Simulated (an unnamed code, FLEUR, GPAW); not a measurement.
# SiSbPt5 (P4/mmm, 7 atoms in the cell) computed with different codes at matched settings

Self-consistent single point.

```
SiSbPt5
1.0
    3.99638     0.00000     0.00000
    0.00000     3.99638     0.00000
    0.00000     0.00000     7.27309
Si Sb Pt
1 1 5
Direct
  0.00000   0.00000   0.50000
  0.50000   0.50000   0.00000
  0.00000   0.50000   0.30040
  0.00000   0.50000   0.69960
  0.50000   0.00000   0.30040
  0.50000   0.00000   0.69960
  0.00000   0.00000   0.00000
```

Shared settings, as the unnamed code writes them: kpoints.mp_grid.grid = 3 3 2; scf.occupations.method = gaussian; scf.occupations.width = 0.1 eV. Potentials and cutoffs stand in the table.

```json
[
 {"code": "FLEUR", "model": "LDA (Perdew-Zunger), all-electron FLAPW (FLEUR), scalar-relativistic valence", "pressure (GPa)": "–", "largest force (eV/Å)": "0.130", "cutoff": "Kmax 4.7 1/bohr"},
 {"code": "unnamed code", "model": "LDA (PW92), PAW files made with PBE", "pressure (GPa)": "-11.59", "largest force (eV/Å)": "0.141", "cutoff": "420 eV"},
 {"code": "GPAW", "model": "LDA (Perdew-Wang 92), GPAW PAW datasets LDA (gpaw-data 1.0.1)", "pressure (GPa)": "-11.65", "largest force (eV/Å)": "0.098", "cutoff": "600 eV"}
]
```

A dash marks a value that a program does not give, or that is left out as unsure.

On the unnamed code's run: spin-orbit coupling is off. Spin polarisation is off.

The spread over the programs that give each value: pressure within 0.06 GPa; largest force within 0.043 eV/Å.

FLEUR treats all electrons, but the usual bases taken here (sphere radii, linearisation, local orbitals, empty states) were not tested for convergence, so the values are no reference for the others. The unnamed code's pressure is given at a fixed set of plane waves, as the other plane-wave codes print theirs; with its correction for the finite basis it is -11.55 GPa.

On the base mesh (6 6 3) the same programs gave: the unnamed code pressure -11.95 GPa; GPAW pressure -12.09 GPa. The largest force falls there to 0.007 eV/Å with the unnamed code and 0.032 eV/Å with GPAW, so most of the force in these two programs' rows comes from the coarse mesh.

The values differ from the base mesh's, so the mesh still matters here: the table compares the programs at equal settings.

The starting cell comes from a database of computed structures (which also holds hypothetical and non-ambient phases and stackings), without a prior relaxation at this level.

Left out of this page: CP2K (on another mesh); Elk (not drawn, or without a comparable value).

Keys are those of the unnamed code.
